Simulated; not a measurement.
```yaml
crystal:
  lattice:
    - [0.00028, 6.63403, 6.63411]
    - [6.63399, 0.00098, 6.63341]
    - [6.63156, 6.63090, 0.00341]
  atoms:
    - { symbol: Hg, position: [0.99988, 0.99957, 0.99913] }
    - { symbol: Cd, position: [0.99921, 0.99986, 0.49999] }
    - { symbol: Hg, position: [0.99989, 0.49999, 0.00012] }
    - { symbol: Cd, position: [0.99996, 0.49976, 0.50109] }
    - { symbol: Cd, position: [0.49953, 0.00022, 0.99928] }
    - { symbol: Cd, position: [0.49955, 0.00009, 0.50016] }
    - { symbol: Hg, position: [0.50075, 0.49979, 0.99906] }
    - { symbol: Cd, position: [0.50030, 0.49922, 0.50012] }
    - { symbol: Te, position: [0.12540, 0.12406, 0.12535] }
    - { symbol: Te, position: [0.12526, 0.12552, 0.62287] }
    - { symbol: Te, position: [0.12498, 0.62412, 0.12639] }
    - { symbol: Te, position: [0.12585, 0.62542, 0.62353] }
    - { symbol: Te, position: [0.62400, 0.12389, 0.12541] }
    - { symbol: Te, position: [0.62477, 0.12476, 0.62470] }
    - { symbol: Te, position: [0.62395, 0.62592, 0.12556] }
    - { symbol: Te, position: [0.62579, 0.62561, 0.62283] }
```

The mixing enthalpy is taken against the end members in the zinc blende type, relaxed in the same cell and mesh.

Values marked by level come from PBE (plane waves to 420 eV, PAW); PBE with spin-orbit coupling (plane waves to 420 eV, PAW). Geometries and values that name no level are of the first. Values not marked SOC have no spin–orbit coupling. Its k-point mesh 4×4×4, Fermi–Dirac width 0.01 eV.

Q: Give the composition and order of this alloy cell, and its volume, bond lengths, mixing enthalpy and gap.

A: A 16-atom cell of (Cd,Hg)Te started in the zinc blende structure, site fractions Cd 0.625, Hg 0.375, short-range order -0.07 among the nearest mixed sites of the first mixed sublattice (0 is random, a negative value favours unlike neighbours), space group P1 at the end.
```
Quantity                                                                                               Result
----------------------------------------------------------  -------------------------------------------------
volume per atom                                                                                      36.47 Å³
Cd–Te bonds (within 1.22 times the sum of covalent radii)        2.867 Å on average, from 2.865 to 2.869 (20)
Hg–Te bonds (within 1.22 times the sum of covalent radii)        2.879 Å on average, from 2.875 to 2.883 (12)
mixing enthalpy per site of the mixed sublattice                                                        6 meV
departure of the mean lattice parameter from Vegard's line  under 0.15 %, inside the noise of the relaxations
PBE gap over the mesh and listed points off it                                            closed or nearly so
PBE+SOC gap over the mesh and listed points off it                                        closed or nearly so
```
